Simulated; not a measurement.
Cell and atoms of amorphous IGZO (In$_{10}$Ga$_{10}$Zn$_{10}$O$_{40}$):

```
CELL_PARAMETERS angstrom
      9.83530     0.00000     0.00000
      0.00000     9.83530     0.00000
      0.00000     0.00000     9.83530
ATOMIC_POSITIONS crystal
  In 0.59499 0.90913 0.57354
  In 0.79940 0.73220 0.72108
  In 0.69300 0.40811 0.18832
  In 0.89125 0.13032 0.67596
  In 0.38744 0.45898 0.60735
  In 0.29688 0.73170 0.43027
  In 0.16602 0.29268 0.80585
  In 0.88271 0.44531 0.91206
  In 0.05135 0.53198 0.24852
  In 0.17767 0.93116 0.68749
  Ga 0.45694 0.18020 0.37856
  Ga 0.41898 0.74855 0.78100
  Ga 0.06895 0.90668 0.23619
  Ga 0.05064 0.55346 0.61932
  Ga 0.17952 0.23884 0.47156
  Ga 0.65936 0.07611 0.05430
  Ga 0.74452 0.40446 0.55791
  Ga 0.65365 0.67436 0.37488
  Ga 0.55888 0.34666 0.85037
  Ga 0.80777 0.75966 0.08757
  Zn 0.05455 0.71572 0.89546
  Zn 0.42925 0.06078 0.87979
  Zn 0.96854 0.03155 0.96212
  Zn 0.38248 0.83854 0.10706
  Zn 0.96620 0.22891 0.20712
  Zn 0.28079 0.53470 0.96008
  Zn 0.78027 0.09195 0.36661
  Zn 0.36027 0.42647 0.25094
  Zn 0.96838 0.80676 0.47529
  Zn 0.26056 0.14175 0.12350
  O  0.59156 0.39829 0.66867
  O  0.77764 0.95730 0.69396
  O  0.37390 0.53506 0.40751
  O  0.85216 0.67021 0.92223
  O  0.75795 0.18431 0.18273
  O  0.06251 0.32326 0.35036
  O  0.36787 0.71201 0.95615
  O  0.93105 0.96491 0.35724
  O  0.77181 0.75738 0.49880
  O  0.09037 0.51063 0.86815
  O  0.06451 0.07080 0.13200
  O  0.23902 0.81760 0.23243
  O  0.59100 0.73622 0.71550
  O  0.67419 0.43261 0.97064
  O  0.81759 0.23697 0.51436
  O  0.95133 0.22703 0.86285
  O  0.39649 0.93742 0.72683
  O  0.86741 0.49556 0.67671
  O  0.16207 0.40094 0.61720
  O  0.59441 0.06751 0.43155
  O  0.06427 0.62385 0.43742
  O  0.37600 0.40654 0.83288
  O  0.50810 0.30417 0.23718
  O  0.36541 0.25314 0.53155
  O  0.48390 0.00005 0.07328
  O  0.67945 0.66299 0.18581
  O  0.90745 0.42013 0.13285
  O  0.79227 0.94134 0.02499
  O  0.60208 0.16476 0.88858
  O  0.22018 0.47289 0.13352
  O  0.69873 0.48736 0.39502
  O  0.30729 0.66061 0.65607
  O  0.26695 0.16051 0.93359
  O  0.16717 0.88866 0.48667
  O  0.98406 0.74194 0.16174
  O  0.10847 0.13586 0.63388
  O  0.50687 0.78772 0.41506
  O  0.28322 0.13955 0.31256
  O  0.10038 0.90595 0.88250
  O  0.01439 0.73320 0.68237
```

Methods: PBE, scalar-relativistic without spin-orbit coupling; r2SCAN, scalar-relativistic without spin-orbit coupling; HSE06, scalar-relativistic without spin-orbit coupling. Neutral PBE cell, which sets geometry, pressure and energy: sampling: a 2×2×2 Γ-centred mesh; Fermi-Dirac width 0.02 eV; no spin polarisation. Exact exchange is cut at the faces of this 10 Å cell, which leaves hybrid gaps a finite-size error.

The cell was made by melting and quenching with the CHGNet potential and then relaxed with DFT. O atoms were pushed apart under 1.9 Å during the dynamics, to hinder bonds among them. The hot cell started wider than the set density and was brought back towards it in steps. It is the lowest in DFT energy of 2 quenches. It is a model cell: composition and starting density were chosen by hand, and all elements were melted together. No dispersion term was used. A short ab initio anneal came between quench and relaxation. Its density started from a set value of 5.48 and ended at 5.48 g/cm³. The quench (nominally 170 K/ps over its main leg) was far faster than any real one, so the model tends to hold more defects than a real film. One small periodic cell is one sample of the glass; other quenches scatter about these values. The volume was held where the preparation left it.

Q: Give the pressure, the energy against reference phases and the spacing of the highest filled and lowest empty levels.

A: 
The pressure on a 2×2×2 Γ-centred mesh is 0.04 GPa. The largest force and stress component on that mesh (the relaxation ran on the zone centre alone) comes out as 0.05 eV/Å and 0.9 GPa, the energy relative to spinel ZnGa2O4 + bixbyite In2O3 + wurtzite ZnO (lowest mix at this level among the phases computed, not always the ambient ones) is 0.182 eV/atom and the level gap on a 2×2×2 Γ-centred mesh (PBE) comes out as 0.58 eV. The level gap at the zone centre (PBE) is 0.65 eV, the level gap at the zone centre (r2SCAN) is 1.07 eV and the level gap at the zone centre (HSE06) comes out as 2.21 eV. The distance between the nearest levels spread over more than a fifth of the atoms or a third of the atoms of their main element (six at least) (PBE, zone centre) is 0.93 eV.

Q: At PBE and the zone centre, how localised are the states just below and above the Fermi level (participation number: the atoms over which a state spreads)?

A: The highest filled state is spread over 9.0 atoms' worth, largest on O64, with weights by element (charge in smoothed Voronoi cells) O 0.80, Zn 0.17, In 0.02. The lowest empty state is spread over 63.0 atoms' worth, largest on In4, with weights by element (charge in smoothed Voronoi cells) O 0.52, In 0.20, Zn 0.16.

At PBE the levels at the filled edge of the gap are localised (band-tail or defect states), and the nearest spread-out levels lie 0.9 eV apart at the zone centre.

Cut-offs for bonds: In-In 3.12 Å, In-Ga 2.90 Å, In-Zn 2.90 Å, In-O 2.70 Å, Ga-Ga 2.68 Å, Ga-Zn 2.68 Å, Ga-O 2.30 Å, Zn-Zn 2.68 Å, Zn-O 2.36 Å, O-O 1.58 Å. Two cations that share two anions don't count as bonded, nor two that share one unless they lie closer than In-In 3.04 Å, In-Ga 2.82 Å, In-Zn 2.82 Å, Ga-Ga 2.61 Å, Ga-Zn 2.61 Å, Zn-Zn 2.61 Å.
